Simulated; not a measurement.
## Response to strain in Tl3VSe4

Base system: Tl3VSe4 (space group I-43m, No. 217; a = 7.660 Å; a cell from a computed database, its experimental status unchecked). Axes: x, y, z lie along the cube axes.

Strains are applied to the cell and any free atomic positions relax; under biaxial strain the out-of-plane vector relaxes too.

Level of theory: PBEsol/PAW, scalar-relativistic without spin-orbit coupling.

Notes on the quantities. energy relative to the base: free energy F; pressure: mean of the normal stresses, compression positive.

| variant | gap character | energy relative to the base | band gap | pressure | space group |
|---|---|---|---|---|---|
| base | direct at N | 0 meV/atom | 1.52 eV | 0.00 GPa | I-43m (No. 217) |
| biaxial strain −0.68 %, plane normal [001], relaxed out of plane | indirect, X → N | +0.5 meV/atom | 1.48 eV | 0.27 GPa | I-42m (No. 121) |
| biaxial strain −1.10 %, plane normal [111], relaxed out of plane | direct at F | +0.4 meV/atom | 1.45 eV | 0.14 GPa | R3m (No. 160) |
| isotropic strain −0.86 % | direct at N | +1.6 meV/atom | 1.46 eV | 0.74 GPa | I-43m (No. 217) |
| uniaxial strain ε_xx = −4.26 % | indirect, N → X | +9.1 meV/atom | 1.31 eV | 1.34 GPa | I-42m (No. 121) |

With Tl present, leaving out spin-orbit coupling can change the band edges. Whether these cells are dynamically stable was not tested. Seeded moments were not kept for the base. The final runs are not spin-polarised. k-point labels follow each cell's own Brillouin zone.
